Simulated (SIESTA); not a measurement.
## Input and output of a self-consistent single point for LiF (Fm-3m, 2 atoms in the cell) (SIESTA)

Method of the run: GGA PBE, numerical atomic orbitals TZP, PseudoDojo PBE standard norm-conserving potentials (rewritten from UPF to PSML) in SIESTA.

The input file:

```
# files in the folder: Li.psml F.psml (PseudoDojo PBE standard)
SystemName  LiF
SystemLabel LiF

NumberOfAtoms                2
NumberOfSpecies              2
%block ChemicalSpeciesLabel
  1 3 Li
  2 9 F
%endblock ChemicalSpeciesLabel
LatticeConstant              2.858189 Ang
%block LatticeVectors
     0.000000000    0.707106843    0.707106843
     0.707106843    0.000000000    0.707106843
     0.707106843    0.707106843    0.000000000
%endblock LatticeVectors
AtomicCoordinatesFormat      Bohr
%block AtomicCoordinatesAndAtomicSpecies
     0.000000000    0.000000000    0.000000000  1
     3.819221536    3.819221536    3.819221536  2
%endblock AtomicCoordinatesAndAtomicSpecies

XC.functional                GGA
XC.authors                   PBE
PAO.BasisSize                TZP
PAO.EnergyShift              0.005 Ry
PAO.Polarization.NonPerturbative true
MeshCutoff                   300 Ry
%block kgrid.MonkhorstPack
    5   0   0  0.0
    0   5   0  0.0
    0   0   5  0.0
%endblock kgrid.MonkhorstPack
OccupationFunction           FD
ElectronicTemperature        0.05 eV

MaxSCFIterations             150
SCF.Mixer.Method             Pulay
SCF.Mixer.Weight             0.25
SCF.Mixer.History            6
SCF.DM.Tolerance             1.0E-04
Diag.ParallelOverK           true
WriteForces                  true
```

Output, abridged:

```
reinit: Reading from file input.fdf

reinit: System Name: LiF
reinit: System Label: LiF

coor:   Atomic-coordinates input format  =     Cartesian coordinates
coor:                                            (in Bohr units)

siesta: Atomic coordinates (Bohr) and species
siesta:      0.00000   0.00000   0.00000  1        1
siesta:      3.81922   3.81922   3.81922  2        2

siesta: System type = bulk

initatomlists: Number of atoms, orbitals, and projectors:      2    24    21

siesta: ******************** Simulation parameters ****************************
redata: Spin configuration                          = none
redata: Time-Reversal Symmetry                      = T
redata: Number of Atomic Species                    =        2
redata: Mesh Cutoff                                 =   300.0000 Ry
redata: Net charge of the system                    =     0.0000 |e|
redata: Min. number of SCF Iter                     =        0
redata: Max. number of SCF Iter                     =      150
redata: SCF convergence failure will abort job
redata: SCF mix quantity                            = Hamiltonian
redata: Mix DM or H after convergence               =   F
redata: Recompute H after scf cycle                 =   F
redata: Mix DM in first SCF step                    =   T
redata: No kicks to SCF
redata: DM Mixing Weight for Kicks                  =     0.5000
redata: Require Harris convergence for SCF          =   F
redata: Harris energy tolerance for SCF             =     0.000100 eV
redata: Require DM convergence for SCF              =   T
redata: DM tolerance for SCF                        =     0.000100
redata: Require EDM convergence for SCF             =   F
redata: EDM tolerance for SCF                       =     0.001000 eV
redata: Require H convergence for SCF               =   T
redata: Hamiltonian tolerance for SCF               =     0.001000 eV
redata: Require (free) Energy convergence for SCF   =   F
redata: (free) Energy tolerance for SCF             =     0.000100 eV
redata: Using DFT-D3 dispersion                     =   F
redata: Using Saved Data (generic)                  =   F
redata: Method of Calculation                       = Diagonalization
redata: Electronic Temperature                      =   580.2259 K
redata: Number of TDED substeps                     =        3
redata: Dynamics option                             = Single-point calculation
redata: Save all siesta data in one NC              =   F
redata: ***********************************************************************

%block SCF.Mixers
  Pulay
%endblock SCF.Mixers

%block SCF.Mixer.Pulay
  # Mixing method
  method pulay
  variant stable

  # Mixing options
  weight 0.2500
  weight.linear 0.2500
  history 6
%endblock SCF.Mixer.Pulay

DM_history_depth set to one: no extrapolation allowed by default for geometry relaxation
Size of DM history Fstack: 1
Total number of electrons:    10.000000
Total ionic charge:    10.000000

* ProcessorY, Blocksize:    1  25

* Orbital distribution balance (max,min):    24    24

 Kpoints in:           75 . Kpoints trimmed:           63

siesta: k-grid: Number of k-points = 63
siesta: k-points from Monkhorst-Pack grid
siesta: k-cutoff (effective) =     7.145 Ang
siesta: k-point supercell and displacements
siesta: k-grid:     5     0     0      0.000
siesta: k-grid:     0     5     0      0.000
siesta: k-grid:     0     0     5      0.000

diag: Algorithm                                     = D&C
diag: Parallel over k                               =   F
diag: Use parallel 2D distribution                  =   F
diag: Parallel block-size                           = 25
diag: Parallel distribution                         =     1 x     1
diag: Used triangular part                          = Lower
diag: Absolute tolerance                            =  0.100E-15
diag: Orthogonalization factor                      =  0.100E-05
diag: Memory factor                                 =  1.0000

superc: Internal auxiliary supercell:    11 x    11 x    11  =    1331
superc: Number of atoms, orbitals, and projectors:   2662  31944  27951

                        Single-point calculation

superc: Internal auxiliary supercell:    11 x    11 x    11  =    1331
superc: Number of atoms, orbitals, and projectors:   2662  31944  27951

outcell: Unit cell vectors (Ang):
        0.000000    2.021045    2.021045
        2.021045    0.000000    2.021045
        2.021045    2.021045    0.000000

outcell: Cell vector modules (Ang)   :    2.858189    2.858189    2.858189
outcell: Cell angles (23,13,12) (deg):     60.0000     60.0000     60.0000
outcell: Cell volume (Ang**3)        :     16.5104
new_DM -- step:     1
Initializing Density Matrix...

Attempting to read DM from file... Failed...
DM filled with atomic data:

InitMesh: MESH = 30 x 30 x 30 = 27000
InitMesh: Mesh cutoff (required, used) =   300.000   456.724 Ry

stepf: Fermi-Dirac step function

        iscf     Eharris(eV)        E_KS(eV)     FreeEng(eV)     dDmax    Ef(eV) dHmax(eV)
   scf:    1     -866.793272     -870.087593     -870.087593  0.729427-10.717863  3.610468
   scf:    2     -870.420211     -870.278488     -870.278488  0.141648-10.990758  1.464519
   scf:    3     -870.325403     -870.313840     -870.313840  0.122107-11.259633  0.255548
   scf:    4     -870.314726     -870.314471     -870.314471  0.029960-11.475669  0.081256
   scf:    5     -870.313697     -870.314318     -870.314318  0.010762-11.459545  0.119955
   scf:    6     -870.314734     -870.314600     -870.314600  0.008053-11.445396  0.007536
   scf:    7     -870.314602     -870.314601     -870.314601  0.000538-11.444439  0.000167
   scf:    8     -870.314601     -870.314601     -870.314601  0.000017-11.444441  0.000014

SCF Convergence by DM+H criterion
max |DM_out - DM_in|         :     0.0000167356
max |H_out - H_in|      (eV) :     0.0000140221
SCF cycle converged after 8 iterations

Using DM_out to compute the final energy and forces

siesta: E_KS(eV) =             -870.3146

siesta: E_KS - E_eggbox =      -870.3146

siesta: Atomic forces (eV/Ang):
     1   -0.000000   -0.000000   -0.000000
     2    0.000000    0.000000    0.000000
   Tot   -0.000000   -0.000000   -0.000000
   Max    0.000000
   Res    0.000000    sqrt( Sum f_i^2 / 3N )
   Max    0.000000    constrained

Stress tensor Voigt[x,y,z,yz,xz,xy] (kbar):      -13.20      -13.20      -13.20       -0.21       -0.21       -0.21
(Free)E + p*V (eV/cell)     -870.1785
Target enthalpy (eV/cell)     -870.3146

siesta: Program's energy decomposition (eV):
siesta: Ebs     =      -263.490360
siesta: Eions   =      1274.372638
siesta: Ena     =       214.247803
siesta: Ekin    =       587.211258
siesta: Enl     =      -197.923332
siesta: Eso     =         0.000000
siesta: Edftu   =         0.000000
siesta: DEna    =        -0.957121
siesta: DUscf   =         0.184049
siesta: DUext   =         0.000000
siesta: Ex      =      -187.806933
siesta: Ec      =       -10.897687
siesta: Exc     =      -198.704620
siesta: Eharris =      -870.314601
siesta: Etot    =      -870.314601
siesta: FreeEng =      -870.314601

siesta: Stress tensor (static) (eV/Ang**3):
siesta:    -0.008241   -0.000129   -0.000129
siesta:    -0.000129   -0.008241   -0.000129
siesta:    -0.000129   -0.000129   -0.008241

siesta: Cell volume =         16.510413 Ang**3

siesta: Pressure (static):
siesta:                Solid            Molecule  Units
siesta:           0.00008976          0.00008976  Ry/Bohr**3
siesta:           0.00824104          0.00824104  eV/Ang**3
siesta:          13.20360119         13.20359624  kBar
```

The run converged in 8 iterations.

The starting cell has typed, rounded lattice constants, without a prior relaxation at this level. Its lattice was rescaled by up to half a per cent. Values carry the incompleteness of an atom-centred basis.
